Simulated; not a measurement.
Take TiB2 (space group P6/mmm, No. 191; relaxed with 0.1 eV smearing) as the base.

```
TiB2
1.0
    3.03238     0.00000     0.00000
   -1.51619     2.62612     0.00000
    0.00000     0.00000     3.22383
Ti B
1 2
Direct
  0.00000   0.00000   0.00000
  0.66667   0.33333   0.50000
  0.33333   0.66667   0.50000
```

Cartesian axes are those of the cell as printed.

Calculations: Kohn–Sham DFT with the PBE functional, run with PAW and 420 eV plane waves, spin-orbit coupling left out.

It is then changed as follows: uniaxial strain ε_xx = −2.50 %, all other strain components held at zero; the atoms relax in the strained cell.

Q: Predict the stress tensor and what it implies for the stiffness.

A: Stress of the strained cell less that of the base (GPa, compression positive):
```
   17.5     0.0     0.0
    0.0     1.9     0.0
    0.0     0.0     2.8
```

Then −Δσ_ii/ε with ε = -0.0250 gives secant stiffness values (nonlinear terms included at this strain): C11 ≈ 699 GPa, C12 ≈ 74 GPa and C13 ≈ 113 GPa.

As a check, the harmonic strain energy −½ V₀ Δσ:ε is 12 meV/atom; the computed energy rise is 11 meV/atom.

Whether these cells are dynamically stable was not tested. The final runs are not spin-polarised.
